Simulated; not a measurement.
Formation energy of the localised charge states of S interstitial in zinc-blende ZnS (start: void with 4S nearest; 64-site cell, 2×2×2 shifted sampling) against the Fermi level, Zn-rich (Δμ(S) = -1.65 eV; only phases computed here count, gases as isolated molecules at 0 K). Method: PBE, PAW (plane waves to 420 eV).

Charges with a result: +1, 0, −1, −2. Others weren't obtained, and one of them could lie lower, also by skipping a charge.

Set-up: 64-site cell; 2×2×2 shifted k-points; host gap 2.01 eV; charged states image-corrected; finite-size errors of tenths of an eV; flagged in the runs: a strain field that reaches the edge of the cell.

| E_F − E_VBM (eV) | q = +1 | q = 0 | q = −1 | q = −2 |
|---|---|---|---|---|
| 0.00 | 3.82 | 4.03 | 7.05 | 8.90 |
| 0.25 | 4.07 | 4.03 | 6.80 | 8.40 |
| 0.50 | 4.33 | 4.03 | 6.55 | 7.89 |
| 0.76 | 4.58 | 4.03 | 6.30 | 7.39 |
| 1.01 | 4.83 | 4.03 | 6.04 | 6.89 |
| 1.26 | 5.08 | 4.03 | 5.79 | 6.38 |
| 1.51 | 5.33 | 4.03 | 5.54 | 5.88 |
| 1.76 | 5.59 | 4.03 | 5.29 | 5.37 |
| 2.01 | 5.84 | 4.03 | 5.04 | 4.87 |

Crossings of the lowest lines: (+1/0) at 0.21 eV.

The −1 and −2 lines stay above the neutral one up to the conduction-band edge, where the neutral interstitial plus free electrons costs less. They are therefore not bound ground states: they may belong to higher local minima or hold electrons partly in the conduction band, and their heights shouldn't be read as those of stable acceptor states.
